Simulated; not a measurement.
(BaS)7/(NaI)7 rock salt (110) superlattice on BaS, space group Pmmm.

The geometry comes from a PBE relaxation.

```xyz
28
Lattice="4.5457 0.0000 0.0000 0.0000 6.4286 0.0000 0.0000 0.0000 32.4776" Properties=species:S:1:pos:R:3 pbc="T T T"
Ba     0.0000     0.0000     0.1614
S      0.0000     3.2143     0.0964
Ba     2.2728     3.2143     2.2947
S      2.2728     0.0000     2.3238
Ba     0.0000     0.0000     4.6298
S      0.0000     3.2143     4.6205
Ba     2.2728     3.2143     6.8869
S      2.2728     0.0000     6.8869
Ba     0.0000     0.0000     9.1439
S      0.0000     3.2143     9.1533
Ba     2.2728     3.2143    11.4790
S      2.2728     0.0000    11.4499
Ba     0.0000     0.0000    13.6123
S      0.0000     3.2143    13.6774
Na     2.2728     3.2143    15.6289
I      2.2728     0.0000    16.2636
Na     0.0000     0.0000    18.6110
I      0.0000     3.2143    18.3522
Na     2.2728     3.2143    20.7071
I      2.2728     0.0000    20.8262
Na     0.0000     0.0000    23.1257
I      0.0000     3.2143    23.1257
Na     2.2728     3.2143    25.5442
I      2.2728     0.0000    25.4252
Na     0.0000     0.0000    27.6404
I      0.0000     3.2143    27.8991
Na     2.2728     3.2143    30.6225
I      2.2728     0.0000    29.9877
```

The numbers are results of HSE06 (plane waves to 420 eV, PAW), not measurements. Scalar-relativistic, without spin–orbit coupling; with elements this heavy it can move edges by tenths of an eV. Its k-point mesh 4×3×1, Fermi–Dirac width 0.01 eV. HSE06 ran on meshes of its own (4×3×1); its edges and gaps are taken over the mesh and over extra points off it, mostly where PBE has its edges.

### Question
List the levels next to the gap at (0.500, 0.000, 0.000) of this cell's own (folded) zone, from the top of the valence band (the table ends after a fixed count of bands, which can cut a degenerate set).

### Answer
```json
[
 {"band": "v4", "E − E_v (eV)": "-0.244"},
 {"band": "v3", "E − E_v (eV)": "-0.192"},
 {"band": "v2", "E − E_v (eV)": "-0.072"},
 {"band": "v1", "E − E_v (eV)": "-0.054"},
 {"band": "c1", "E − E_v (eV)": "3.181"},
 {"band": "c2", "E − E_v (eV)": "3.203"},
 {"band": "c3", "E − E_v (eV)": "3.633"},
 {"band": "c4", "E − E_v (eV)": "3.704"}
]
```
